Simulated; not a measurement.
The slab is beta-cristobalite SiO2(111) with single silanols, 2x2 cell, lowest Si atoms H-capped and held; cell 10.3 x 10.3 Å at 60°; in-plane lattice constant set by hand; about 7 Å thick over the host's atoms, 24 atoms held. Computed with PBE-D3(BJ) (plane waves to 420 eV, PAW). Sampling: 1x1x1 k points. The slab states were run without spin polarisation. Results hold for this slab, coverage and mesh. Each barrier is the saddle point's height over the relaxed start (climbing-image NEB, finished by a saddle search where needed); no vibrational corrections are included. The ends were relaxed from one prepared geometry each.

Consider this step: the surface fragment of ZrCl4 exchanges a second ligand with a neighbouring O-H group, starting from the surface left by an earlier step (ZrCl4 exchanges a ligand with a surface O-H group and HCl forms), after HCl has left.

Top of the path, atoms near the reaction:

| atom | x (Å) | y (Å) | z (Å) |
|---|---|---|---|
| Si(0) | -0.065 | 0.283 | 7.614 |
| O(16) | -0.101 | -1.288 | 7.170 |
| O(17) | 1.469 | 0.810 | 7.496 |
| O(18) | -1.072 | 1.208 | 6.724 |
| O(48) | -0.530 | 0.690 | 9.162 |
| H(49) | 0.617 | 0.832 | 10.010 |
| O(50) | -2.383 | 3.530 | 8.866 |
| H(53) | 2.280 | 3.336 | 9.701 |
| Zr(a0) | -1.484 | 2.334 | 10.090 |
| Cl(a1) | 1.433 | 1.472 | 10.962 |
| Cl(a3) | -0.755 | 3.986 | 11.580 |
| Cl(a4) | -3.207 | 1.281 | 11.290 |

A partial Hessian moves only the atoms 0, 48, 49, 50, a0, a1, a3, a4; the rest stay at rest.

Task: What modes does it give at the top, and is this a first-order saddle within these atoms?

Result: 150i, 26, 53, 66, 75, 90, 98, 129, 137, 171, 288, 296, 312, 338, 383, 396, 488, 647, 666, 756, 782, 849, 919, 1589 cm^-1. One clearly imaginary mode, so it is.

Task: At the start the same atoms give 24, 27, 38, 69, 71, 78, 95, 101, 202, 206, 215, 262, 277, 326, 359, 366, 386, 411, 638, 644, 852, 926, 948, 3702 cm^-1. What is the zero-point correction to the barrier?

Result: Zero-point correction -0.10 eV, half the sum of the real modes at the top less that at the start, which turns the barrier of 1.20 eV into 1.10 eV.

The cristobalite slab is an idealised model of a hydroxylated silica surface, not a relaxed bulk phase.
